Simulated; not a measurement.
Consider the formation energy of MoN (rock salt, Fm-3m) from the elements. Reaction: Mo (bcc) + 1/2 N2 (gas) → MoN (rock salt). Negative: the products are lower in energy. The value is per atom of the solid.

MoN (rock salt, Fm-3m), 2 atoms in the cell; this is a structure built by hand that this text hasn't matched to a measured one, relaxed with its cubic symmetry kept, so it may be unstable to distortion; metallic (partly filled levels) with PBE; spin state with PBE: run without spin, k-point mesh 14×14×14 on the run's own vectors.
```
MoN
1.0
    0.00000     2.16792     2.16792
    2.16792     0.00000     2.16792
    2.16792     2.16792     0.00000
N Mo
1 1
Direct
  0.00000   0.00000   0.00000
  0.50000   0.50000   0.50000
```

Mo (bcc, Im-3m), 1 atom in the cell; spin state with PBE: run without spin, k-point mesh 26×26×26 on the run's own vectors. Conventional cell: a = b = c = 3.1612 Å, α = β = γ = 90.00°.

An isolated N2 molecule (singlet) in a box of 11 × 11 × 13 Å.

Computed with an electronic-structure code (plane waves, PAW), its PAW set soft_1, cutoff 420 eV. The structures are at rest with PBE; other levels are single points on them. Neutral cells; Fermi-Dirac smearing of at most 0.10 eV in the solids, energies taken to zero width. The lattices are those relaxed with PBE, so at other levels the solids can be strained, which can widen or narrow the spread. Only PBE+D3(BJ) includes a dispersion term. Static lattices, no vibrational contributions. No Hubbard U is applied.

Levels: PBE, PBE+D3(BJ), LDA, PBEsol, RPBE.

Task: At which levels does the right-hand side lie lower?

Result: too close to call: PBE (0.00); downhill: PBE+D3(BJ) (-0.11), LDA (-0.39), PBEsol (-0.19); uphill: RPBE (0.17) (values in eV/atom; within 0.02 eV/atom of zero counts as too close to call). The levels span 0.56 eV/atom, from LDA (-0.39) to RPBE (0.17). They disagree on the sign.

The program is a quantum-chemistry and plane-wave code.
